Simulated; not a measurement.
Starting geometry of a relaxation of a model of amorphous Si24O48H2, as a machine-learned potential (CHGNet) and a short ab initio anneal left it, thermal displacements included (the thermostat lags, so the frame can be far hotter than the set 300 K). It is a model cell: composition and starting density were chosen by hand, and all elements were melted together. Formal charges leave 2 electrons over.

```
HO24Si12
1.0
   10.34794     0.00000     0.00000
    0.00000    10.34794     0.00000
    0.00000     0.00000    10.34794
Si O H
24 48 2
Direct
  0.89998   0.35386   0.29210
  0.50309   0.72459   0.08759
  0.96668   0.31380   0.90725
  0.65228   0.48755   0.97315
  0.12119   0.14334   0.32152
  0.12414   0.08333   0.85827
  0.46190   0.55463   0.36904
  0.88069   0.93066   0.80261
  0.28709   0.85603   0.94098
  0.74989   0.55007   0.48065
  0.30120   0.32999   0.41391
  0.18854   0.56609   0.49879
  0.38659   0.04606   0.75957
  0.50206   0.96449   0.49665
  0.24040   0.95734   0.49921
  0.95745   0.92737   0.27373
  0.13843   0.77123   0.73123
  0.99184   0.67077   0.29568
  0.77523   0.39415   0.71236
  0.94592   0.54360   0.06876
  0.53756   0.21723   0.59768
  0.73088   0.93635   0.07248
  0.72617   0.23622   0.09162
  0.69702   0.78735   0.60266
  0.87882   0.24992   0.02938
  0.77563   0.91249   0.68635
  0.88501   0.30587   0.77468
  0.80378   0.96164   0.93729
  0.24173   0.08721   0.75047
  0.02284   0.66497   0.11764
  0.35136   0.61606   0.45269
  0.15052   0.07288   0.46671
  0.06948   0.02882   0.22398
  0.58864   0.09433   0.49598
  0.10516   0.22793   0.90544
  0.59940   0.85005   0.48624
  0.36874   0.95536   0.40040
  0.55931   0.60782   0.99150
  0.24904   0.75129   0.83317
  0.01114   0.25288   0.34095
  0.77934   0.26764   0.23081
  0.38466   0.25205   0.52024
  0.17260   0.87417   0.61913
  0.35790   0.77123   0.05670
  0.41078   0.40725   0.32354
  0.59753   0.84684   0.09457
  0.59126   0.72952   0.71655
  0.20188   0.39763   0.51540
  0.17281   0.96159   0.95073
  0.83739   0.90051   0.16793
  0.61871   0.34160   0.03364
  0.15662   0.61709   0.65110
  0.40691   0.97178   0.61627
  0.46718   0.63613   0.22121
  0.88978   0.02187   0.38557
  0.24362   0.24000   0.29840
  0.00901   0.45496   0.94051
  0.66455   0.30185   0.64221
  0.40044   0.96301   0.89133
  0.95964   0.43118   0.17541
  0.48846   0.16688   0.73786
  0.84649   0.47661   0.60348
  0.79472   0.71042   0.50730
  0.99177   0.03759   0.78123
  0.67933   0.09259   0.12300
  0.79832   0.54727   0.01630
  0.06687   0.81174   0.32245
  0.67080   0.46205   0.81347
  0.12008   0.57873   0.35337
  0.79993   0.45914   0.37225
  0.59049   0.52645   0.47218
  0.99652   0.80510   0.82469
  0.58823   0.62828   0.72071
  0.90152   0.99686   0.47837
```

Calculation: PBE, scalar-relativistic without spin-orbit coupling (plane waves to 420 eV, PAW). Sampling: the zone centre alone; Fermi-Dirac width 0.02 eV; no spin polarisation. The cell is held.

Bonds are counted up to Si-Si 2.60 Å, Si-O 1.94 Å, Si-H 1.70 Å, O-O 1.58 Å, O-H 1.16 Å, H-H 0.90 Å. Two cations that share two anions don't count as bonded, nor two that share one unless they lie closer than Si-Si 2.38 Å.

### Question
What does the relaxation do?

### Answer
The energy falls by 174 meV/atom in 18 steps, and the largest force component goes from 3.98 to 0.013 eV/Å. Self-consistency was reached. Stress components of up to 2.2 GPa stay. Mean coordination at one set of cut-offs (metal atoms count anions alone where O, N, F or Cl are present): Si 3.92 to 3.96, O 2.00 to 2.02, H 1.00 to 1.00. A later run seeded with moments lost them.

### Question
Which 12 atoms move most, and how (Å, apart from the cell's own change and a common shift)?

### Answer

```tsv
atom	dx	dy	dz
H73	0.78	0.05	0.21
O62	-0.68	0.32	0.24
O72	-0.13	-0.36	-0.59
O42	0.53	0.45	-0.10
O28	-0.11	-0.61	-0.30
O65	-0.13	-0.14	-0.60
O47	0.60	-0.04	0.15
O54	0.22	0.50	0.27
O40	-0.14	0.13	0.58
O33	-0.12	0.53	0.12
O25	-0.38	-0.05	-0.37
O50	0.25	0.35	-0.24
```
